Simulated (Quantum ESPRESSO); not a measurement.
## σyy against uniaxial strain in zinc-blende BN (space group 216): C12 (Quantum ESPRESSO, PBEsol)

```
BN
1.0
    0.00000     1.80384     1.80384
    1.77678     0.00000     1.80384
    1.77678     1.80384     0.00000
B N
1 1
Direct
  0.00000   0.00000   0.00000
  0.75000   0.75000   0.75000
```

Method of the run: PBEsol, GBRV 1.5 ultrasoft (PBESOL) pseudopotentials (plane waves; Quantum ESPRESSO). Settings: ecutwfc = 52 Ry; ecutrho = 260 Ry; occupations = smearing; smearing = fermi-dirac; degauss = 0.000734986 Ry; potentials = {B: b_pbesol_v1.4.uspp.F.UPF, N: n_pbesol_v1.2.uspp.F.UPF}; K_POINTS = automatic 18 18 18 0 0 0; conv_thr = 1e-10 Ry. The cell above is the first row's. The rows stretch one cube axis (x) by the strain ε and hold the other two. Stress is positive in tension. In all rows fractional positions and the k mesh are held.

| ε (%) | σyy (GPa) |
|---|---|
| -1.5 | -2.58 |
| -1.0 | -1.56 |
| -0.5 | -0.59 |
| 0.0 | 0.34 |
| 0.5 | 1.22 |
| 1.0 | 2.07 |
| 1.5 | 2.87 |
| 2.0 | ? |

Q: Fit σyy against ε with a parabola, and predict the withheld value at ε = 2.0.

A: Least squares gives σyy = 0.339 + 1.8157·ε - 0.0857·ε². Residuals (row less fit): -0.003, 0.002, 0.000, 0.001, -0.005, 0.001, 0.000; standard error 0.003 (degrees of freedom: 4). The slope at ε = 0, 1.8157 GPa per cent, gives C12 ≈ 100 × 1.8157 = 182 GPa, for the static lattice. At the withheld row, σyy = 0.339 + 1.8157 × 2.0 - 0.0857 × 2.0² = 3.628 GPa. The calculation gives 3.62 GPa, 0.008 GPa below the prediction (0.1 % of the range of σyy in the table). The row lies outside the fitted rows, so this is an extrapolation. From the scatter of the fitted rows alone, a prediction at this place has a standard error of 0.006 GPa, so the miss is 1.3 times that.

Carrying the step between the two nearest rows on in a straight line would have given 3.67, off by 0.05; series whose last step already gives the withheld value aren't shown. The reference cell has the volume at which an earlier scan in this program and functional put its minimum by a fit. The runs keep the symmetry of the cell, so they don't test it for distortions. The unstrained cell stands at a pressure of -0.34 GPa, and the constants belong to that pressure. By symmetry this strain leaves no force on the atoms; the largest in the rows is 0.000 eV/Å. Cutoffs and mesh are single choices, not tested for convergence of this quantity. Series with a scatter that would blur these digits, or in which a gap closes, are not shown. Strain series were run only where this level's volume lies within 10 % of a first guess from the measured size.
